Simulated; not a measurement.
## P_Si in beta Si3N4

Level of theory: PBE, PAW (plane waves to 420 eV). A 1×1×3 supercell of 84 sites was used; the energies come from a 2×2×2 shifted sampling of its zone. Site at the start: the Si(1,4-fold) site. Charged cells carry a point-charge image correction with potential alignment at far atoms. Dielectric constants: PBE linear response of the host. Host gap at this level: 4.25 eV. Finite-size and sampling errors can reach tenths of an eV here. The semilocal functional narrows the gap, so deep levels can fall outside it. Spin–orbit coupling is left out. Each state is the lowest found from its start.

Formation energies E_f are given with the Fermi level at the valence-band maximum. Chemical conditions: N-rich (Δμ(Si) = -2.47 eV, Δμ(P) = -0.69 eV, bounded by P3N5 (C2/c); only phases computed here count, gases as isolated molecules at 0 K); Si-rich (Δμ(Si) = 0.00 eV, Δμ(P) = -0.23 eV, bounded by SiP2 (Pbam); only phases computed here count, gases as isolated molecules at 0 K). Reference phases: P: black phosphorus, Si: silicon.

```json
[
 {"charge": "+1", "moment (μB)": "not spin-polarised", "largest move off a lattice site (Å)": "0.08", "image correction with alignment (eV)": "0.23", "E_f, N-rich (eV)": "-0.80", "E_f, Si-rich (eV)": "1.21"},
 {"charge": "0", "moment (μB)": "1.0", "largest move off a lattice site (Å)": "0.17", "image correction with alignment (eV)": "0.00", "E_f, N-rich (eV)": "2.88", "E_f, Si-rich (eV)": "4.89"},
 {"charge": "−1", "moment (μB)": "not spin-polarised", "largest move off a lattice site (Å)": "0.83", "image correction with alignment (eV)": "0.21", "E_f, N-rich (eV)": "6.07", "E_f, Si-rich (eV)": "8.08"}
]
```

Transition levels above the valence-band maximum: ε(+1/0) = 3.68 eV; ε(0/−1) = 3.19 eV. On the lower envelope of the bound states, inside the gap: (+1/−1) at 3.44 eV; the others aren't thermodynamic.

Flagged in the runs: a host whose relaxation on this sampling wasn't shown to rest.

All states together cost roughly 2.2 core-hours.
